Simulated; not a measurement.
Consider a periodic stack without vacuum, alpha quartz (1 0 0) on wurtzite GaN (1 0 0) (film strained to the substrate, started from cuts of the bulks and a machine-learned relaxation; slabs Ga30N30 and Si14O36, which can lie off the formulas): substrate slab Ga30N30, film Si14O36, surface cells [[0, -1], [3, -1]] and [[0, -1], [2, -1]], film strained by -4.8 and -3.9 %, outermost planes GaN/GaN and O/O as cut, which need not be the usual terminations and can put a slab off its formula. Its start:

```
CELL_PARAMETERS angstrom
      5.24300    -0.00005     0.03531
      5.24317     9.65537     0.01892
      0.61304    -0.04212    26.58148
ATOMIC_POSITIONS crystal
  Ga 0.98433 0.47116 0.05682
  Ga 0.61837 0.81728 0.06365
  Ga 0.28169 0.16003 0.05951
  Ga 0.35608 0.64386 0.01130
  Ga 0.01490 0.98445 0.01283
  Ga 0.63993 0.32135 0.01219
  N  0.60460 0.48607 0.05253
  N  0.25758 0.81437 0.05441
  N  0.92921 0.14508 0.05432
  N  0.93160 0.67077 0.01648
  N  0.57163 0.97783 0.02376
  N  0.29640 0.31218 0.03173
  Ga 0.12502 0.31750 0.16159
  Ga 0.79027 0.64857 0.16316
  Ga 0.45220 0.98398 0.16339
  Ga 0.46572 0.48424 0.12331
  Ga 0.12902 0.81588 0.12517
  Ga 0.79500 0.14820 0.12402
  N  0.74794 0.31718 0.15900
  N  0.41394 0.64981 0.16024
  N  0.07936 0.98232 0.16048
  N  0.08510 0.48749 0.12648
  N  0.75402 0.81555 0.12925
  N  0.42054 0.14675 0.12842
  Ga 0.27564 0.15040 0.26733
  Ga 0.94069 0.48387 0.26690
  Ga 0.60546 0.81793 0.26690
  Ga 0.61556 0.31739 0.22995
  Ga 0.27997 0.65028 0.23059
  Ga 0.94700 0.98323 0.23060
  N  0.89959 0.15029 0.26476
  N  0.56402 0.48460 0.26534
  N  0.23062 0.81706 0.26558
  N  0.23776 0.31732 0.23165
  N  0.90309 0.65045 0.23236
  N  0.57050 0.98334 0.23236
  Ga 0.42854 0.98344 0.37338
  Ga 0.09363 0.31644 0.37234
  Ga 0.74185 0.65411 0.36989
  Ga 0.76874 0.14943 0.33496
  Ga 0.42981 0.48518 0.33584
  Ga 0.09421 0.81865 0.33570
  N  0.05456 0.98289 0.37014
  N  0.71897 0.31687 0.36753
  N  0.37489 0.65442 0.37031
  N  0.39151 0.14892 0.33723
  N  0.05174 0.48549 0.33723
  N  0.71799 0.81860 0.33677
  Ga 0.56000 0.84204 0.48830
  Ga 0.25304 0.15367 0.47955
  Ga 0.91038 0.47182 0.47619
  Ga 0.92605 0.98511 0.44010
  Ga 0.58870 0.31523 0.43755
  Ga 0.25548 0.65230 0.44235
  N  0.18891 0.81953 0.47737
  N  0.90243 0.15034 0.46593
  N  0.55414 0.48310 0.46082
  N  0.55142 0.98075 0.44375
  N  0.22020 0.31300 0.44135
  N  0.90758 0.63626 0.43725
  Si 0.17141 0.86809 0.57092
  Si 0.67733 0.32603 0.57499
  O  0.38277 0.73184 0.60461
  O  0.90902 0.21567 0.61290
  O  0.40080 0.17801 0.54408
  O  0.82856 0.65305 0.50077
  O  0.01461 0.83497 0.52227
  O  0.56543 0.24460 0.53176
  O  0.35935 0.93687 0.54672
  O  0.82686 0.38905 0.53729
  O  0.91589 0.64287 0.63715
  O  0.42019 0.15024 0.65131
  O  0.90053 0.96143 0.60862
  O  0.38962 0.43235 0.60599
  Si 0.40819 0.58575 0.73955
  Si 0.89578 0.08194 0.74541
  Si 0.57334 0.73653 0.65161
  Si 0.07304 0.23546 0.66107
  Si 0.15886 0.48950 0.65323
  Si 0.67610 0.99161 0.65620
  O  0.67651 0.47874 0.77326
  O  0.16470 0.98372 0.78013
  O  0.52347 0.89312 0.65966
  O  0.99452 0.39749 0.66403
  O  0.31395 0.49449 0.70437
  O  0.83862 0.98011 0.70860
  O  0.49278 0.68319 0.70363
  O  0.96542 0.18725 0.71102
  O  0.17469 0.39751 0.81630
  O  0.68560 0.90317 0.80959
  O  0.15286 0.68587 0.77838
  O  0.62099 0.18097 0.78108
  Si 0.64404 0.35081 0.91429
  Si 0.18657 0.82430 0.91367
  Si 0.82687 0.49203 0.82429
  Si 0.34646 0.98515 0.82827
  Si 0.41158 0.24063 0.83069
  Si 0.91849 0.74546 0.82447
  O  0.89006 0.25504 0.95535
  O  0.41660 0.70026 0.94961
  O  0.75367 0.65227 0.83124
  O  0.25759 0.14432 0.84304
  O  0.57369 0.24637 0.88083
  O  0.04848 0.75138 0.87840
  O  0.72299 0.44264 0.87457
  O  0.30837 0.90490 0.87663
  O  0.44985 0.97577 0.98315
  O  0.85860 0.68956 0.97283
  O  0.39109 0.45514 0.95512
  O  0.94976 0.94582 0.95059
```

The start was prepared with a machine-learned potential and 12 earlier steps of this PBE relaxation, and the result is one local minimum, with the in-plane cell held and forces under 0.04 eV/Å; the film can end far from its bulk form.

Method: PBE (plane waves to 420 eV, PAW). No spin–orbit coupling; the runs are not spin-polarised; PBE gaps are too small against experiment. Its k-point mesh 5×3×1, Fermi–Dirac width 0.05 eV.

Problem. Predict the relaxed interface.

Solution. 
- period = 26.47 Å
- heights between the nearest atoms of the two slabs at the two interfaces = 0.17 and 0.47 Å
- Ga–O contacts across the interfaces within 1.22 times the sum of covalent radii = 9, mean 1.91 Å
- N–O contacts across the interfaces within 1.22 times the sum of covalent radii = 5, mean 1.40 Å
- Ga–Si contacts across the interfaces within 1.22 times the sum of covalent radii = 1, mean 2.78 Å
